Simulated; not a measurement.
## BP (R3m): band-edge transport data

Given:

```
BP
1.0
   -0.00759     2.26145     2.26145
    2.26145    -0.00759     2.26145
    2.26145     2.26145    -0.00759
B P
1 1
Cartesian
 -0.00061  -0.00061  -0.00061
  1.12944   1.12944   1.12944
```

These are r2SCAN with spin-orbit coupling, rigid bands (plane waves, PAW) values and carry that method's errors. Condition of this run: uniaxial stress along [111] of 2 GPa (compression positive) (the target of the relaxation). How the cell was made: cell and atoms relaxed with r2SCAN, then loaded as said.

| Property | Value |
|---|---|
| band gap | 1.37 eV |
| electron conductivity mass (300 K, dilute) | 0.32 mₑ |
| hole conductivity mass (300 K, dilute) | 0.38 mₑ |
| effective density of states N_c (300 K) | 4.1e19 cm⁻³ |
| effective density of states N_v (300 K) | 1.3e19 cm⁻³ |
| density-of-states mass, electrons | 1.38 mₑ |
| density-of-states mass, holes | 0.63 mₑ |
| Seebeck coefficient, n-type 1e19 cm⁻³, 300 K | -337 μV/K |
| best n-type power factor at 300 K for τ = 10 fs (along x, y or z, which are equivalent here; densities from 1e16 to 1e21 cm⁻³ tried, whether or not they can be reached) | 20 μW/(cm·K²) at 1e20 cm⁻³ |
| Seebeck coefficient, p-type 1e19 cm⁻³, 300 K | 308 μV/K |
| best p-type power factor at 300 K for τ = 10 fs (along x, y or z, which are equivalent here; densities from 1e16 to 1e21 cm⁻³ tried, whether or not they can be reached) | 14.3 μW/(cm·K²) at 1e20 cm⁻³ |

Rigid bands; masses and Seebeck coefficients take one relaxation time τ for all states and one kind of carrier; polarons and phonon drag are left out.
